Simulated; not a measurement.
The parent structure is La (space group P6_3/mmc, No. 194; relaxed with 0.1 eV smearing).

```
CELL_PARAMETERS angstrom
      3.76947     0.00000     0.00000
     -1.88474     3.26446     0.00000
      0.00000     0.00000    12.11362
ATOMIC_POSITIONS crystal
  La 0.00000 0.00000 0.00000
  La 0.00000 0.00000 0.50000
  La 0.33333 0.66667 0.25000
  La 0.66667 0.33333 0.75000
```

Cartesian axes are those of the cell as printed.

All numbers come from PBE (PAW, scalar-relativistic without spin-orbit coupling).

Before the change:

| Item | Value |
|---|---|
| Shortest interatomic distance | 3.729 Å |

It is then changed as follows: uniaxial strain ε_yy = +0.52 %, all other strain components held at zero; the atoms relax in the strained cell.

Task: What does the calculation give for the stress after the change?

Result: The stress (xx, yy, zz, yz, xz, xy; compression positive) comes out as (-0.1, -0.3, -0.1, 0.0, 0.0, 0.0) GPa.

Task: Estimate the effect on the shortest interatomic distance.

Result: The shortest interatomic distance hardly moves (3.729 Å against 3.731 Å).

Task: What does the calculation give for the energy relative to the base after the change?

Result: The energy hardly moves.

No phonon test of stability was made.
